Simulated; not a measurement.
Take a 28-atom supercell of MoP (space group P-6m2, No. 187; a = 3.2063 Å, c = 3.1738 Å) at its relaxed geometry as the base.

Level of theory: PBEsol/PAW, spin-orbit coupling left out.

Before the change:

| Quantity | Result |
|---|---|
| Mean distance from the defect site to its nearest host atoms | 2.44 Å |

The change: a neutral Si on a P site, atoms relaxed at fixed cell, starting from a slightly rattled geometry.

Tabulated Pauling electronegativity and covalent radius: P 2.19, 1.07 Å; Si 1.90, 1.11 Å.

**Question.** Estimate the effect on the largest displacement of a host atom from its site in the perfect cell.

**Answer.** The largest displacement of a host atom from its site in the perfect cell comes out as 0.03 Å.

**Question.** What happens to the mean distance from the defect site to its nearest host atoms?

**Answer.** The mean distance from the defect site to its nearest host atoms grows by 0.03 Å (2.44 Å → 2.47 Å).

In so small a cell the defect repeats every few ångströms: this is an ordered compound, not a dilute defect. All final runs are without spin polarisation. An odd electron count without spin: Mo14SiP13. The defect cell is not spin-polarised.
